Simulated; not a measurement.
Cell and atoms of amorphous silicon carbide (Si$_{48}$C$_{80}$):

```xyz
128
Lattice="11.2307 0.1460 -0.3124 0.1460 11.0130 0.0116 -0.3124 0.0116 11.0083" Properties=species:S:1:pos:R:3 pbc="T T T"
Si     7.3456     3.7348     1.7964
Si     2.5520     6.8417     6.4045
Si     5.9610     2.0470     0.2761
Si     7.8033     3.1524     5.2153
Si     1.0482     9.0698     9.0470
Si     6.7123     7.0062     9.9382
Si     9.7294     1.8403     1.6640
Si     8.5821     3.9471    10.1575
Si     8.0336     0.5433     9.6939
Si     4.5007     9.0161     9.5101
Si     7.3646     9.3787     7.6990
Si    11.0321     6.2091     4.5011
Si     1.5191    10.3991     3.1592
Si     5.5650     3.9701     9.6289
Si     0.8973     0.3347     9.3366
Si     3.7048     8.0251     3.6740
Si     4.5019     0.8227     9.5532
Si     1.4995     0.3866     0.6327
Si     9.5087     0.8951     7.1829
Si     1.8649     4.4254     5.8606
Si     2.5230     2.7321    10.1359
Si     9.6077     5.2450     7.2856
Si     2.5563     1.5613     6.8626
Si    10.1352     9.9032     1.1488
Si     2.6130     9.3913     6.2899
Si     3.4393     5.4784     2.5913
Si     3.9504     0.3218     4.6230
Si     7.1465     9.9777     0.2248
Si     0.6390     3.3738     0.5899
Si     5.3207     8.3389     6.2046
Si    10.9080     3.1637     5.7481
Si     4.9595    11.0765     7.4807
Si     4.6779     4.1473     6.6925
Si     7.8110     8.1899     5.6329
Si     6.5627     1.6124     7.3269
Si    10.8820     5.5128     1.1861
Si     5.2641     3.2382     3.8691
Si     7.6487     1.0368     2.5443
Si    10.9380     6.7974     9.3999
Si     5.0476    10.6803     2.0640
Si     8.9855     4.8286     3.6211
Si     9.2937     8.4887    10.0121
Si    10.1513     7.7923     2.6249
Si     0.2537     2.6927     8.2747
Si     3.3381     6.0139     9.0232
Si     8.0444     0.7357     4.8361
Si     5.7872     7.1407     1.1915
Si     3.2473     2.1680     2.2143
C      9.0041     9.2037     2.4942
C      1.0939     9.9889     4.9558
C      4.7276     9.8430     3.7318
C      0.5605     4.3143     9.0694
C      0.1244     8.9453     5.3351
C      2.4823     0.9788     3.5260
C      9.4827     5.5740    -0.0737
C      2.2650     8.6970     2.1745
C      4.9768     1.5695     1.8009
C      3.6218    10.5247    10.2783
C      1.9428     1.9079     4.5113
C      3.5704     5.5510     0.6678
C      9.2157     2.0697     5.7316
C      7.2476     4.6204     7.6651
C     10.1735     2.6075    -0.0732
C      2.1820     8.2739     7.8055
C      9.2114     7.6360     6.6657
C      7.8945     0.2175     7.8609
C      2.8173     3.1845     4.7362
C      2.0792     2.1475     0.7870
C      5.0077     1.8349     5.0486
C     10.3846     1.5069     8.7300
C      2.6904     8.9828     0.7819
C      0.4962     0.1787     5.7167
C      3.6377     8.0261     5.5447
C      7.1893     3.5259    -0.0539
C      1.2368     6.8568    10.8574
C      6.1920     2.3474     2.4767
C      7.3017     5.5691     2.7406
C      4.8340     5.8943     0.2243
C      6.0828     5.8496     4.9198
C      5.4746     9.3144     7.8596
C      5.0511     6.8614     2.8861
C      6.9304    10.4006     2.0058
C      5.0434     5.7646     9.8310
C      2.1691     5.5794    10.6008
C      8.2137     6.2642     0.2902
C     10.5743     8.5042     8.6195
C      2.2295     6.6080     3.5021
C      7.2515     5.9632     7.1195
C      3.4899     3.6715     3.3515
C      6.1632     6.1491     3.4998
C     10.2346     5.9311     2.8372
C      7.4482     6.3226     1.4468
C      3.8744     2.6437     5.8745
C      2.0086     8.1693    10.5509
C      7.9630     7.7562     8.7783
C     10.7850     9.4640     6.2693
C      4.3331     2.6511    10.0557
C      7.1200     8.9726     4.0873
C      6.2613     0.5865    10.3342
C      1.0022     1.5545     5.5464
C      8.4321     6.8162     7.6374
C      3.4430    10.2452     0.6366
C     10.9481     8.0262     4.2593
C      9.9323     4.9273     5.3948
C      3.2039     5.2631     7.2429
C      9.5378     1.7223     9.8434
C      1.5184     7.4306     2.4351
C      8.9264     3.2171     2.7080
C      0.7264     6.9777     1.1971
C     10.9776    10.8770     6.4028
C      3.4829    10.9926     6.3660
C      5.8515     9.2711     4.5347
C      8.4902     4.1733     8.3049
C      1.6662     6.0334     4.8587
C      0.0205     0.0936     1.9296
C      1.8758     1.7748     8.5757
C      8.6434    10.0546    10.7048
C      3.0282     7.8998     9.1594
C      6.5351     6.7239     6.0219
C      5.7908     8.4260    10.8248
C      6.1021     3.6349     7.8608
C     10.1444     8.5213     7.1791
C     10.7520     8.1228     0.7405
C     -0.0578     5.3880     8.4910
C      1.4504     4.3072    10.2093
C      6.5068     1.7301     5.4598
C      7.6971     9.4310     2.8468
C      5.6430     4.5815     5.1334
```

Method: PBE, scalar-relativistic without spin-orbit coupling (plane waves to 420 eV, PAW).

Preparation: random packing, a CHGNet melt and quench, and a DFT relaxation. The hot cell started wider than the set density and was brought back towards it in steps. It is the lowest in DFT energy of 4 quenches. It is a model cell: composition and starting density were chosen by hand, and all elements were melted together. No dispersion term was used. A short ab initio anneal came between quench and relaxation. Its density started from a set value of 2.75 and ended at 2.82 g/cm³. The quench (nominally 220 K/ps over its main leg) was far faster than any real one, so the model tends to hold more defects than a real film. Values belong to this one cell and scatter from quench to quench. Volume and shape were free in the relaxation. On a 2×2×2 Γ-centred mesh force components of up to 0.13 eV/Å stay, since the relaxation ran on one k-point at (1/4, 1/4, 1/4).

Neighbours within Si-Si 2.66 Å, Si-C 2.28 Å, C-C 1.83 Å count as bonded.

Q: Give the coordination numbers, mean bond lengths and angles.

A: 
The mean coordination of Si comes out as 4.56 (29 with 4, 12 with 5, 6 with 6, 1 with 7), the mean coordination of C comes out as 3.64 (30 with 3, 49 with 4, 1 with 5) and the mean Si-C bond is 1.928 Å (spread 0.084 Å, 171 counted). The mean C-C bond comes out as 1.495 Å (spread 0.078 Å, 60 counted). The mean Si-Si bond comes out as 2.475 Å (spread 0.119 Å, 24 counted) and the bond angle at Si comes out as mean 103.4°, spread 26.3°. The bond angle at C is mean 111.1°, spread 14.9°.
